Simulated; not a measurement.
# Step by step: reaction energy

This concerns the reaction energy. Reaction: Cu3N (Pm-3m) + Ag (fcc) → Cu3AgN (anti-perovskite). A negative value means that the right-hand side lies lower.

Cu3AgN (anti-perovskite, Pm-3m), 5 atoms in the cell; this is a cell from a database of computed structures that this text hasn't matched to a measured one; spin state with PBE: run without spin. Conventional cell: a = 3.954 Å, b = 3.954 Å, c = 3.954 Å, α = 90.00°, β = 90.00°, γ = 90.00°.

Cu3N (Pm-3m), 4 atoms in the cell; spin state with PBE: run without spin. Conventional cell: a = b = c = 3.8264 Å, α = β = γ = 90.00°.

Setting: static, neutral cells (PAW) whose structures rest at the PBE level. The program runs with its default PAW set. Other levels take these structures. The lattices are those relaxed with PBE, so at other levels the solids can be strained, which adds to the spread. A dispersion term (D3(BJ), or D4 for r2SCAN) was computed beside these levels and is taken off wherever the name lacks it. The d electrons get no Hubbard U.

Total energies of the cells in eV, at zero smearing width. They compare only within one column; the weights balance every element.

```
cell                      atoms  weight           PBE          RPBE
------------------------  -----  ------  ------------  ------------
Cu3AgN (anti-perovskite)      5      +1  -27848.74985  -27873.76915
Cu3N (Pm-3m)                  4      −1  -20258.33442  -20275.46146
Ag (fcc)                      1      −1   -7590.55433   -7598.53381
```

PBE: (-27848.74985) − (-20258.33442) − (-7590.55433) = 0.139 eV.

RPBE: (-27873.76915) − (-20275.46146) − (-7598.53381) = 0.226 eV.

What follows from the PBE value: Per mole of the reaction as written, 0.139 eV × 96.485 = 13.4 kJ.
